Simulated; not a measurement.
A structure of fcc Cu (0 0 1) on diamond (0 0 1) (film strained to the substrate, faces as cut) off equilibrium:

```xyz
22
Lattice="2.5255 0.0000 0.0034 0.0000 2.5255 -0.0066 1.0890 0.9807 25.9345" Properties=species:S:1:pos:R:3 pbc="T T T"
C      2.4376     2.4666     1.6600
C      1.1732     2.4630     0.8419
C      1.1783     1.2094     3.4581
C      2.4399     1.2069     2.5798
C      2.4436     2.4771     5.2468
C      1.1806     2.4745     4.3528
C      1.1807     1.2177     7.0323
C      2.4441     1.2164     6.1425
C      2.4412     2.4834     8.8140
C      1.1800     2.4822     7.9206
C      1.1738     1.2245    10.6023
C      2.4389     1.2227     9.7100
C      2.4286     2.4925    12.3784
C      1.1688     2.4895    11.4981
C      1.1555     1.2340    14.0862
C      2.4207     1.2350    13.2986
Cu     2.1921     2.0881    17.7981
Cu     3.5212     0.7673    15.9125
Cu     2.1378     2.1236    21.5158
Cu     3.4084     0.8413    19.6706
Cu     2.2284     2.1740    25.2653
Cu     3.4295     3.4095    23.3813
```

Calculation: PBE (plane waves to 420 eV, PAW). Spin–orbit coupling is left out; the runs are not spin-polarised. Its k-point mesh 12×12×1, Fermi–Dirac width 0.05 eV.

Question: What forces act on the atoms (eV/Å, in the order given), and what is the pressure?

Answer: 
| atom | Fx | Fy | Fz |
|---|---|---|---|
| C1 | -0.024 | -0.009 | 0.370 |
| C2 | 0.019 | 0.004 | -0.401 |
| C3 | 0.002 | -0.005 | 0.265 |
| C4 | -0.010 | -0.010 | 0.059 |
| C5 | -0.005 | -0.012 | -0.053 |
| C6 | -0.029 | 0.001 | -0.026 |
| C7 | -0.006 | 0.001 | -0.005 |
| C8 | -0.023 | -0.010 | -0.024 |
| C9 | -0.018 | 0.013 | 0.035 |
| C10 | -0.018 | -0.003 | 0.016 |
| C11 | -0.044 | -0.001 | -0.001 |
| C12 | -0.007 | 0.012 | 0.101 |
| C13 | -0.069 | -0.051 | -0.342 |
| C14 | 0.013 | 0.107 | -0.338 |
| C15 | -0.065 | -0.037 | 0.643 |
| C16 | 0.056 | 0.519 | -0.401 |
| Cu17 | 0.023 | -0.053 | 0.010 |
| Cu18 | 0.049 | -0.468 | 0.397 |
| Cu19 | 0.060 | 0.004 | -0.005 |
| Cu20 | 0.062 | 0.006 | -0.012 |
| Cu21 | 0.001 | -0.017 | -0.185 |
| Cu22 | 0.032 | 0.008 | -0.101 |

Pressure: 1.83 GPa.
